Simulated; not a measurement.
Unnamed-code run on the (100) slab of HfB2 (cut from a parent of space group no. 191; 9 atoms in the cell): self-consistent single point.

Method of the run: PBE, PAW files (plane waves; the unnamed code).

The change in words: vacuum of 5 angstrom (first run: 14 Å). Reference geometry:
```yaml
crystal:
  lattice:
    - [3.14942, 0.00000, 0.00000]
    - [0.00000, 3.49044, 0.00000]
    - [0.00000, 0.00000, 21.27328]
  atoms:
    - { symbol: Hf, position: [0.25000, 0.00000, 0.37179] }
    - { symbol: B, position: [0.75000, 0.50000, 0.32905] }
    - { symbol: B, position: [0.75000, 0.50000, 0.41452] }
    - { symbol: Hf, position: [0.75000, 0.00000, 0.50000] }
    - { symbol: B, position: [0.25000, 0.50000, 0.45726] }
    - { symbol: B, position: [0.25000, 0.50000, 0.54274] }
    - { symbol: Hf, position: [0.25000, 0.00000, 0.62821] }
    - { symbol: B, position: [0.75000, 0.50000, 0.58548] }
    - { symbol: B, position: [0.75000, 0.50000, 0.67095] }
```

Reference input (self-consistent single point, DFT, PBE, plane waves, PAW files): basis.ecutwfc = 420 eV; kpoints.mp_grid.grid = 10 9 1; hamiltonian.xc = pbe; hamiltonian.pseudopotentials = {kind: paw} (the program's default PAW files); scf.occupations.method = gaussian; scf.occupations.width = 0.1 eV. This run's input differs from it in these lines:

Unnamed-code input:
```diff
@@ -5,13 +5,13 @@
     - [0.00000000, 3.49044000, 0.00000000]
-    - [0.00000000, 0.00000000, 21.27328100]
+    - [0.00000000, 0.00000000, 12.27329200]
   atoms:
-    - { symbol: Hf, position: [0.25000000, 0.00000000, 0.37179000] }
-    - { symbol: B, position: [0.75000000, 0.50000000, 0.32905100] }
-    - { symbol: B, position: [0.75000000, 0.50000000, 0.41452400] }
-    - { symbol: Hf, position: [0.75000000, 0.00000000, 0.50000300] }
-    - { symbol: B, position: [0.25000000, 0.50000000, 0.45726400] }
-    - { symbol: B, position: [0.25000000, 0.50000000, 0.54273600] }
-    - { symbol: Hf, position: [0.25000000, 0.00000000, 0.62821000] }
-    - { symbol: B, position: [0.75000000, 0.50000000, 0.58547600] }
-    - { symbol: B, position: [0.75000000, 0.50000000, 0.67094900] }
+    - { symbol: Hf, position: [0.25000000, 0.00000000, 0.27777400] }
+    - { symbol: B, position: [0.75000000, 0.50000000, 0.20369400] }
+    - { symbol: B, position: [0.75000000, 0.50000000, 0.35184500] }
+    - { symbol: Hf, position: [0.75000000, 0.00000000, 0.50000500] }
+    - { symbol: B, position: [0.25000000, 0.50000000, 0.42592600] }
+    - { symbol: B, position: [0.25000000, 0.50000000, 0.57407400] }
+    - { symbol: Hf, position: [0.25000000, 0.00000000, 0.72222600] }
+    - { symbol: B, position: [0.75000000, 0.50000000, 0.64815500] }
+    - { symbol: B, position: [0.75000000, 0.50000000, 0.79630600] }
 basis:
```

Output, abridged:

```
SCF iter   1: F=—  HF=-48108.269660 eV  |F-HF|=—  |Δ(HF+E_count)|=         —  Δρ=5.51e-2  dr2=1.70e1  ethr=3.10e-3  ⟨swp⟩=7.5  Hψ=7093  notcnv=0  defer=8
all-band conjugate gradients solve this SCF's bands
preconditioner: auto → LDOS
SCF iter   2: F=—  HF=-48106.154009 eV  |F-HF|=—  |Δ(HF+E_count)|=    2.12e0  Δρ=3.94e-2  dr2=7.22e0  ethr=3.10e-3  ⟨swp⟩=4.4  Hψ=4229  notcnv=0  defer=112
   [... lines left out ...]
SCF iter   7: F=—  HF=-48105.058587 eV  |F-HF|=—  |Δ(HF+E_count)|=   2.32e-5  Δρ=1.71e-4  dr2=7.52e-5  ethr=4.08e-7  ⟨swp⟩=2.0  Hψ=2756  notcnv=0  defer=110
SCF iter   8: F=—  HF=-48105.058546 eV  |F-HF|=—  |Δ(HF+E_count)|=   4.11e-5  Δρ=6.57e-5  dr2=6.76e-6  ethr=7.83e-8  ⟨swp⟩=2.3  Hψ=2975  notcnv=0  defer=110
SCF iter   9: F=—  HF=-48105.058545 eV  |F-HF|=—  |Δ(HF+E_count)|=   1.34e-6  Δρ=1.99e-5  dr2=5.19e-7  ethr=7.04e-9  ⟨swp⟩=3.2  Hψ=3796  notcnv=0  defer=110
SCF iter  10: F=-48105.058545 eV  HF=-48105.058545 eV  |F-HF|=4.19e-8  |Δ(HF+E_count)|=   3.76e-7  Δρ=6.96e-6  dr2=4.67e-8  ethr=1.04e-10  ⟨swp⟩=17.0  Hψ=11761  notcnv=0
SCF 1 converged in 10 iterations: F = -48105.058545 eV  dr2 = 4.67e-8
Free energy (F): -48105.058545 eV
Internal energy: -48105.042454 eV  (E = F + TS)
E sigma→0 (E₀):  -48105.050499 eV
Entropy (-TS):   -0.016091 eV (-1.788 meV/atom)
Fermi energy:    10.817058 eV
--- Forces (eV/Å), atoms counted from 1 ---
  atom   1  Hf    -0.00000000    -0.00000000    -1.80104679
  atom   2  B     -0.00000000     0.00000000     1.54642572
  atom   3  B     -0.00000000     0.00000000    -0.13349886
  atom   4  Hf    -0.00000000    -0.00000000     0.00000000
  atom   5  B      0.00000000    -0.00000000    -0.00536298
  atom   6  B     -0.00000000     0.00000000     0.00536298
  atom   7  Hf     0.00000000     0.00000000     1.80104679
  atom   8  B      0.00000000    -0.00000000     0.13349886
  atom   9  B      0.00000000    -0.00000000    -1.54642572
--- Stress (GPa, compression-positive) ---
       -6.700875       0.000000      -0.000000
        0.000000      -7.628590       0.000000
       -0.000000       0.000000      -1.358667
  P = ⅓ Tr σ = -5.2294 GPa (-52.294 kbar)
  The stress holds the Pulay correction. Without it, at fixed plane waves, as pw.x and ABINIT print it: P = -5.3135 GPa
```

The run converged in 10 iterations. Against the reference run the free energy goes down by 1.8 meV/atom and the largest force goes from 1.785 to 1.801 eV/Å.

The starting cell has typed, rounded lattice constants, without a prior relaxation at this level. The slab is cut from that crystal, and its faces are unrelaxed. Its lattice was rescaled by up to half a per cent. Spin-orbit coupling is off. Spin polarisation is off, though cut faces can carry moments; the slab shows no gap. Forces in this geometry exceed 1 eV/Å.
